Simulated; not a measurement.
## Response to strain in C

The parent structure is C in the diamond structure (space group Fd-3m, No. 227).

```xyz
2
Lattice="0.0000 1.7858 1.7858 1.7858 0.0000 1.7858 1.7858 1.7858 0.0000" Properties=species:S:1:pos:R:3 pbc="T T T"
C      0.0000     0.0000     0.0000
C      0.8929     0.8929     0.8929
```

Cartesian axes are those of the cell as printed.

Strains are applied to the cell and any free atomic positions relax; under biaxial strain the out-of-plane vector relaxes too.

The values are results of PBE, spin-orbit coupling left out, not measurements.

```csv
"biaxial strain, plane normal [111], relaxed out of plane (%)",out-of-plane strain (%)
0,0.00
0.42,-0.04
0.83,-0.08
1.25,-0.13
1.67,-0.17
2.08,?
2.5,-0.24
```

**Question.** Fit ε⊥ = −νε + γε² (strains in %) to the rows shown and predict the withheld row.

**Answer.** Least squares on the printed values gives ν = 0.11 (the biaxial Poisson response) and γ = 0.004 (largest residual 0.01 %); this predicts -0.20 %, and the run gives -0.21 %, in agreement.

No phonon test of stability was made.
